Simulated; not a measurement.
Start from AlN in the rock salt structure (space group Fm-3m, No. 225; a = 4.0452 Å; a cell from a computed database, its experimental status unchecked).

One thing is altered: a negative pressure, −1 GPa.

Levels (PAW): PBEsol (420 eV, spin-orbit coupling left out); HSE06 (420 eV, no spin-orbit coupling).

The geometry is relaxed with PBEsol.

```
Quantity           Value
---------------  -------
PBEsol band gap  4.51 eV
```

With HSE06 at the same geometry, the band gap rises by 1.47 eV, from 4.51 eV to 5.98 eV.

Single points use the geometry relaxed with PBEsol. HSE06 gaps are upper bounds (no full band path). Load acts through the strain it causes; cell and atoms are relaxed under it. No phonon test of stability was made. This is not the structure that AlN has at room temperature and ambient pressure.
